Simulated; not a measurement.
OH on the 1x1 (0001) surface of hcp Ru, one in a 2x2 cell: adsorption energies (eV for each) against H2O(g) − ½ H2(g) (plane waves, PAW). Structures relaxed with PBE; the other functionals are single points on them, with slab and gas at the same level. No dispersion, zero-point or thermal terms. Rows are starts at which the adsorbate stayed; left out, since it moved away, changed or didn't bind there, or the run didn't converge: top Ru.

Set-up: 18 atoms, 6.3 Å thick at the start under the adsorbate (thin: gaps and levels are the slab's own); mesh 6x6x1; 0.1 eV smearing; dipole correction on; 8 atoms held, the rest relaxed; each run with such symmetry as its start has; no spin, no spin-orbit, no U, no dispersion correction.

```json
[
 {"site": "hollow Ru-Ru-Ru", "PBE": "-0.11", "RPBE": "0.13", "r2SCAN": "-0.36"},
 {"site": "hollow Ru-Ru-Ru over Ru at depth 2.1 Å", "PBE": "-0.08", "RPBE": "0.16", "r2SCAN": "-0.34"},
 {"site": "bridge Ru-Ru (span 2.7 Å)", "PBE": "-0.09", "RPBE": "0.11", "r2SCAN": "-0.30"}
]
```

RPBE moves the energies by 0.23 eV on average against PBE. r2SCAN moves the energies by -0.24 eV on average against PBE. The two lowest sites lie about 0.02 eV apart at each of the three levels, too close to call which is preferred.

The program is a first-principles code.
